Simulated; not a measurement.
## SrTe, pressure series

The reference is SrTe in the rock salt structure (space group Fm-3m, No. 225; a = 6.719 Å).

Cell and atoms are relaxed at each pressure.

Calculations: PBE, PAW, 420 eV (no SOC).

Notes on the quantities. enthalpy: H = E + PV relative to the base's energy.

```csv
change,band gap,smallest direct gap,enthalpy,volume per atom
base,1.78 eV,2.50 eV,–,37.92 Å³
pressure −2 GPa,1.94 eV,2.45 eV,-0.49 eV/atom,40.71 Å³
pressure −1 GPa,1.86 eV,2.55 eV,-0.24 eV/atom,39.18 Å³
pressure 0.3 GPa,1.76 eV,2.48 eV,+0.07 eV/atom,37.56 Å³
pressure 0.7 GPa,1.73 eV,2.46 eV,+0.16 eV/atom,37.13 Å³
pressure 1.5 GPa,1.68 eV,2.42 eV,+0.35 eV/atom,36.34 Å³
pressure 3 GPa,1.58 eV,?,+0.68 eV/atom,35.04 Å³
pressure 5 GPa,1.45 eV,2.25 eV,+1.11 eV/atom,33.62 Å³
pressure 7.5 GPa,1.31 eV,2.14 eV,+1.62 eV/atom,32.17 Å³
pressure 10 GPa,?,2.02 eV,+2.11 eV/atom,30.97 Å³
```

### Question
Some entries are withheld; estimate them.

### Answer

- pressure 3 GPa, smallest direct gap: 2.35 eV
- pressure 10 GPa, band gap: 1.17 eV

Spin-orbit coupling, missing from the scalar runs, can matter with Te. Load acts through the strain it causes; cell and atoms are relaxed under it. No phonon test of stability was made. No other phases were tried under pressure.
